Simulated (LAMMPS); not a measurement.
Quenches with several potentials: a melt of Fe (bcc), cooled from 2720 K to 300 K at 3e+12 K/s, at zero pressure.

Interatomic potentials used:
- EAM-type FeCr.cdeam: classical MD, pair style eam/cd, file FeCr.cdeam (LAMMPS); Stukowski, Sadigh, Erhart and Caro, Model Simul Mater Sci Eng, 7, 075005 (2009)
- EAM-type VFe_mm.eam.fs: classical MD, pair style eam/fs, file VFe_mm.eam.fs (LAMMPS)
- MEAM AlSiMgCuFe.meam: classical MD, pair style meam, file AlSiMgCuFe.meam (LAMMPS); Jelinek, Groh, Horstemeyer, Houze, Kim, Wagner, Moitra and Baskes, Phys Rev B, 85, 245102 (2012)

| potential | state | density | coordination number | most common Fe-Fe-Fe angle | energy above the crystal | rough cost (ms per atom and simulated ps) |
|---|---|---|---|---|---|---|
| EAM-type FeCr.cdeam | glass | 7.73 g/cm³ (one sample) | 13.4 (counted to 3.38 Å) | at the 3° bin centred on 58.5°, after smoothing over three bins (mean of all 96°) | 0.123 eV/atom | 1 to 3 |
| EAM-type VFe_mm.eam.fs | glass | 7.74 g/cm³ (one sample) | 13.4 (counted to 3.38 Å) | at the 3° bin centred on 58.5°, after smoothing over three bins (mean of all 96°) | 0.124 eV/atom | 1 to 3 |
| MEAM AlSiMgCuFe.meam | crystallised | 7.85 g/cm³ (one sample) | 12.1 (counted to 3.10 Å) | at the 3° bin centred on 58.5°, after smoothing over three bins (mean of all 97°) | 0.032 eV/atom | 10 to 30 |

Costs are rough: whole-run CPU time with set-up and analysis, from shared machines, in bands a factor of about three wide.

Caution: the MEAM run had 432 atoms, the two EAM runs 2000. Each cell keeps the atom count and shape of its starting bcc crystal, and a small periodic cell can ease freezing, so the difference between glass and crystal can't be put down to the potential alone. The MEAM sample's coordination number near 12 points to mostly close-packed order, not bcc; the energies are counted from the bcc crystal of the same potential.
